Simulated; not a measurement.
Start of a relaxation of In-slab on MoSSe (a run towards one local minimum of the spacing) (MoSSe trigonal-prismatic (1H); facing In atop Se, held by symmetry; layers strained to one cell):

```yaml
crystal:
  lattice:
    - [3.21714, 0.00000, 0.00000]
    - [-1.60857, 2.78612, 0.00000]
    - [0.00000, 0.00000, 32.29100]
  atoms:
    - { symbol: S, position: [0.66667, 0.33333, 0.27872] }
    - { symbol: Mo, position: [0.33333, 0.66667, 0.32610] }
    - { symbol: Se, position: [0.66667, 0.33333, 0.37936] }
    - { symbol: In, position: [0.66667, 0.33333, 0.46917] }
    - { symbol: In, position: [0.00000, 0.00000, 0.55321] }
    - { symbol: In, position: [0.33333, 0.66667, 0.63724] }
    - { symbol: In, position: [0.66667, 0.33333, 0.72127] }
```

All values below come from PBE+D3(BJ) (plane waves to 420 eV, PAW). Scalar-relativistic, without spin–orbit coupling; the runs are not spin-polarised. Its k-point mesh 15×15×1, Fermi–Dirac width 0.05 eV. A dipole correction is on.

Held fixed: the whole cell; x and y of atoms 6, 7 are held; free forces relaxed under 0.012 eV/Å.

Task: What does it relax into, and how much energy is released?

Result: The energy falls by 0.052 eV, and the end has space group P3m1, which the start had and the run cannot lower; the largest move of an atom within the cell is 0.263 Å (In7).

```yaml
crystal:
  lattice:
    - [3.21714, 0.00000, 0.00000]
    - [-1.60857, 2.78612, 0.00000]
    - [0.00000, 0.00000, 32.29100]
  atoms:
    - { symbol: S, position: [0.66667, 0.33333, 0.27181] }
    - { symbol: Mo, position: [0.33333, 0.66667, 0.31929] }
    - { symbol: Se, position: [0.66667, 0.33333, 0.37239] }
    - { symbol: In, position: [0.66667, 0.33333, 0.47105] }
    - { symbol: In, position: [0.00000, 0.00000, 0.55850] }
    - { symbol: In, position: [0.33333, 0.66667, 0.64260] }
    - { symbol: In, position: [0.66667, 0.33333, 0.72942] }
```
